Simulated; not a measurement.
## BaAlSiH: pressure 2.1 GPa

The parent structure is BaAlSiH (space group P3m1, No. 156; a = 4.291 Å, c = 5.110 Å; a cell from a computed database, its experimental status unchecked).

One thing is altered: a hydrostatic pressure of 2.1 GPa.

Calculations: DFT with PBE-D3(BJ), PAW potentials and a 420 eV plane-wave cutoff, no SOC, earlier PAW set. Γ-centred 9×9×7 mesh, Fermi–Dirac width 0.05 eV.

```tsv
quantity	base	changed	shift
volume per atom	20.37 Å³	19.58 Å³	-0.79 Å³
density	3.94 g/cm³	4.10 g/cm³	+0.16 g/cm³
lattice parameter a	4.291 Å	4.258 Å	-0.033 Å
c/a ratio	1.191	1.172	-0.019
shortest interatomic distance	1.736 Å	1.730 Å	-0.006 Å
enthalpy H = E + PV relative to the base's energy	–	+0.26 eV/atom	–
band gap (an upper bound: an edge found on the path is not a true extremum; both cells)	0.72 eV	0.69 eV	-0.03 eV
```

Load acts through the strain it causes; cell and atoms are relaxed under it. Whether these cells are dynamically stable was not tested.
